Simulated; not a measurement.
Start of a relaxation of cubic BaZrO3 (0 0 1) on zinc-blende GaAs (0 0 1) (film strained to the substrate, faces as cut), prepared with a machine-learned potential:

```xyz
24
Lattice="4.0628 0.0000 0.0231 0.0000 4.0628 0.0384 -1.5352 -0.7529 28.9232" Properties=species:S:1:pos:R:3 pbc="T T T"
As     0.3056     2.0542     3.0566
As     0.0537     2.0989     8.7399
As     2.1271     0.0490     5.9028
As     0.0282     1.8680    14.4317
As     2.0801     0.0388    11.5562
Ga     0.1041     0.0103     4.5010
Ga     2.3814     2.4158     1.7198
Ga     0.0583     0.0673    10.1398
Ga     2.0896     2.0868     7.3396
Ga     0.4397    -0.2160    15.7413
Ga     2.0638     2.0618    12.9697
Ba     1.7529     2.9867    21.0225
Zr    -0.2722     0.9936    18.8393
O      1.7613     0.9861    19.1613
O     -0.2548     3.0275    18.4461
O     -0.2801     0.9513    20.9803
Ba     1.7237     2.9249    25.4342
Zr    -0.2868     0.9195    23.1974
O      1.7461     0.9124    23.2380
O     -0.2744     2.9505    23.1809
O     -0.3067     0.8957    25.4079
Zr    -0.3337     0.8728    27.5514
O      1.6959     0.8891    27.9705
O     -0.3261     2.9114    27.2590
```

Method: PBE (plane waves to 420 eV, PAW). No spin–orbit coupling; the runs are not spin-polarised. Its k-point mesh 6×6×1, Fermi–Dirac width 0.05 eV.

Held fixed: cell quantities a, b, gamma; free forces relaxed under 0.04 eV/Å.

What does it relax into, and how much energy is released?

The energy falls by 1.447 eV, and the end has space group P1.

```xyz
24
Lattice="4.0575 0.0005 0.2081 0.0029 4.0625 -0.0623 -0.2112 -1.4625 28.0807" Properties=species:S:1:pos:R:3 pbc="T T T"
As     0.6786     1.8189     2.2893
As     0.3673     1.9494     8.1188
As     2.5462    -0.1131     5.3819
As     0.0572     2.0473    13.8904
As     2.2475    -0.0319    11.1234
Ga     0.5920    -0.2168     3.8473
Ga     2.7640     2.8842     1.3149
Ga     0.2922    -0.0592     9.5905
Ga     2.4704     1.9404     6.7948
Ga     0.6000     0.0375    15.3409
Ga     2.1628     2.0228    12.5278
Ba     3.0311     2.1724    20.4367
Zr     1.1160     0.1075    18.2556
O      3.1230     0.1105    18.6296
O      1.0997     2.1419    18.5190
O      0.9813     0.1441    20.6088
Ba     2.7921     2.2350    24.9018
Zr     0.8781     0.1778    22.6218
O      2.8913     0.1855    23.0287
O      0.8647     2.2143    22.8655
O      0.7484     0.2296    25.0662
Zr     0.6439     0.2456    27.0521
O      2.6481     0.4513    27.6159
O      0.6414     2.3196    27.0635
```
